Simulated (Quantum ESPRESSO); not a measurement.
Worked example: self-consistent single point of Hf₅Sn₃ (P6_3/mcm, 16 atoms in the cell) in Quantum ESPRESSO.

Method: PBEsol, GBRV 1.5 ultrasoft (PBESOL) pseudopotentials (plane waves; Quantum ESPRESSO 7.5).

```yaml
crystal:
  lattice:
    - [8.39100, 0.00000, 0.00000]
    - [-4.19550, 7.26682, 0.00000]
    - [0.00000, 0.00000, 5.82300]
  atoms:
    - { symbol: Hf, position: [0.33333, 0.66667, 0.00000] }
    - { symbol: Hf, position: [0.66667, 0.33333, 0.50000] }
    - { symbol: Hf, position: [0.66667, 0.33333, 0.00000] }
    - { symbol: Hf, position: [0.33333, 0.66667, 0.50000] }
    - { symbol: Sn, position: [0.60000, 0.00000, 0.25000] }
    - { symbol: Sn, position: [0.60000, 0.60000, 0.75000] }
    - { symbol: Sn, position: [0.00000, 0.60000, 0.25000] }
    - { symbol: Sn, position: [0.40000, 0.00000, 0.75000] }
    - { symbol: Sn, position: [0.40000, 0.40000, 0.25000] }
    - { symbol: Sn, position: [0.00000, 0.40000, 0.75000] }
    - { symbol: Hf, position: [0.23000, 0.00000, 0.25000] }
    - { symbol: Hf, position: [0.23000, 0.23000, 0.75000] }
    - { symbol: Hf, position: [0.00000, 0.23000, 0.25000] }
    - { symbol: Hf, position: [0.77000, 0.00000, 0.75000] }
    - { symbol: Hf, position: [0.77000, 0.77000, 0.25000] }
    - { symbol: Hf, position: [0.00000, 0.77000, 0.75000] }
```

Reference input (self-consistent single point, DFT, PBEsol, plane waves, GBRV 1.5 ultrasoft (PBESOL) pseudopotentials): ecutwfc = 40 Ry; ecutrho = 320 Ry; occupations = smearing; smearing = marzari-vanderbilt; degauss = 0.0073499 Ry; potentials = {Hf: hf_pbesol_v1.uspp.F.UPF, Sn: sn_pbesol_v1.4.uspp.F.UPF}; K_POINTS = automatic 4 4 5 0 0 0; conv_thr = 1e-10 Ry; mixing_beta = 0.3. This run's input differs from it in these lines:

```diff
@@ -18,3 +18,3 @@
  occupations = 'smearing'
- smearing = 'marzari-vanderbilt'
+ smearing = 'fermi-dirac'
  degauss = 0.0073499
```

Log, with long lists cut:

```
     Self-consistent Calculation

     iteration #  1     ecut=    40.00 Ry     beta= 0.30

---- Real-time Memory Report at c_bands before calling an iterative solver
          1508 MiB given to the printing process from OS
           420 MiB allocation reported by mallinfo(arena+hblkhd)
------------------

     negative rho (up, down):  1.158E+00 0.000E+00

     total energy              =   -2533.79325331 Ry
     estimated scf accuracy    <      56.84401080 Ry

     iteration #  2     ecut=    40.00 Ry     beta= 0.30

---- Real-time Memory Report at c_bands before calling an iterative solver
   [... lines left out ...]
          1874 MiB given to the printing process from OS
           485 MiB allocation reported by mallinfo(arena+hblkhd)
------------------

     negative rho (up, down):  1.114E+00 0.000E+00

     total energy              =   -2539.30450829 Ry
     estimated scf accuracy    <          2.0E-10 Ry

     iteration # 18     ecut=    40.00 Ry     beta= 0.30

---- Real-time Memory Report at c_bands before calling an iterative solver
          1874 MiB given to the printing process from OS
           485 MiB allocation reported by mallinfo(arena+hblkhd)
------------------

     negative rho (up, down):  1.114E+00 0.000E+00
     End of self-consistent calculation

     the Fermi energy is    14.3665 ev

!    total energy              =   -2539.30450829 Ry
     estimated scf accuracy    <          6.6E-12 Ry
     smearing contrib. (-TS)   =      -0.02755676 Ry
     internal energy E=F+TS    =   -2539.27695152 Ry

     convergence has been achieved in  18 iterations

     negative rho (up, down):  1.114E+00 0.000E+00

     Forces acting on atoms (cartesian axes, Ry/au):

     atom    1 type  1   force =     0.00000000    0.00000000    0.00000000
     atom    2 type  1   force =     0.00000000    0.00000000   -0.00000000
     atom    3 type  1   force =     0.00000000    0.00000000    0.00000000
     atom    4 type  1   force =     0.00000000    0.00000000    0.00000000
     atom    5 type  2   force =     0.00700088   -0.00000000   -0.00000000
   [... lines left out ...]
     Total force =     0.045948     Total SCF correction =     0.000003
   [... lines left out ...]

     negative rho (up, down):  1.114E+00 0.000E+00
          total   stress  (Ry/bohr**3)                   (kbar)     P=      -49.15
  -0.00025572  -0.00000000   0.00000000          -37.62       -0.00        0.00
  -0.00000000  -0.00025572   0.00000000           -0.00      -37.62        0.00
   0.00000000  -0.00000000  -0.00049100            0.00       -0.00      -72.23

   JOB DONE.
```

The run converged in 18 iterations. Against the reference run the free energy goes down by 11.6 meV/atom, the pressure stays near -4.92 GPa while the zz stress (positive for compression) goes from -7.59 to -7.22 GPa and the largest force goes from 0.542 to 0.447 eV/Å.

The starting cell comes from a database of published, mostly measured structures (it also holds non-ambient and calculated ones), without a prior relaxation at this level. With a pressure of about -5 GPa the cell is away from its equilibrium volume at this level.

Cost on one core of a shared machine: roughly 20 min.
